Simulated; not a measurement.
## The (100) surface of rock-salt BaO in its 1x1 cell (cut with top plane Ba + O, bottom plane Ba + O), outermost plane spacing 2.79 Å in the ideal cut

All values below come from HSE06, at the PBE geometry (plane waves to 420 eV, PAW).

Set-up: 10 atoms, Ba5O5, 11.1 Å thick at the start; mesh 4x4x1; 0.025 eV smearing; dipole correction on; single point; on the structure that PBE left under its start's symmetry; no spin, no spin-orbit, no U.

```
Property                                                                                  Result
-------------------------------------------------------------------  ---------------------------
surface energy (mean of both faces)                                                    0.37 J/m²
ionisation potential (bulk valence edge below the top vacuum level)                      3.93 eV
electron affinity (the ionisation potential less the bulk band gap)                      0.56 eV
gap of the slab on its k-mesh                                                            3.07 eV
highest filled level below the top vacuum level                                          3.81 eV
cost                                                                 very roughly 5 core-minutes
```
